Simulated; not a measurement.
Start of a relaxation of (ZnSe)2/(HgS)4 zinc blende (110) superlattice on HgS (HgS held in this type, which need not be the stable form):

```xyz
12
Lattice="4.2375 0.0000 0.0000 0.0000 5.9900 0.0000 0.0000 0.0000 12.3888" Properties=species:S:1:pos:R:3 pbc="T T T"
Zn     0.0000     0.0000     0.0000
Se     2.1187     1.4975     0.0000
Zn     2.1187     2.9950     1.9569
Se     0.0000     4.4925     1.9569
Hg     0.0000     0.0000     3.9947
S      2.1187     1.4975     3.9947
Hg     2.1187     2.9950     6.1135
S      0.0000     4.4925     6.1135
Hg     0.0000     0.0000     8.2322
S      2.1187     1.4975     8.2322
Hg     2.1187     2.9950    10.3510
S      0.0000     4.4925    10.3510
```

Calculation: PBE (plane waves to 420 eV, PAW). No spin–orbit coupling. Its k-point mesh 7×5×3, Fermi–Dirac width 0.01 eV.

Held fixed: cell quantities a, b, angles; free forces relaxed under 0.02 eV/Å.

Problem. What does it relax into, and how much energy is released?

Solution. The energy falls by 0.370 eV, and the end has space group Pmn2_1, which the start had and the run cannot lower.

```xyz
12
Lattice="4.2375 0.0000 0.0000 0.0000 5.9900 0.0000 0.0000 0.0000 12.3484" Properties=species:S:1:pos:R:3 pbc="T T T"
Zn     0.0000    -0.1132    -0.0506
Se     2.1187     1.2907     0.0640
Zn     2.1187     2.8818     2.0012
Se     0.0000     4.2857     1.8866
Hg     0.0000     0.0471     3.9455
S      2.1187     1.5800     3.9563
Hg     2.1187     3.0933     6.0770
S      0.0000     4.5847     6.1067
Hg     0.0000     0.0983     8.2220
S      2.1187     1.5897     8.1923
Hg     2.1187     3.0420    10.3535
S      0.0000     4.5749    10.3427
```
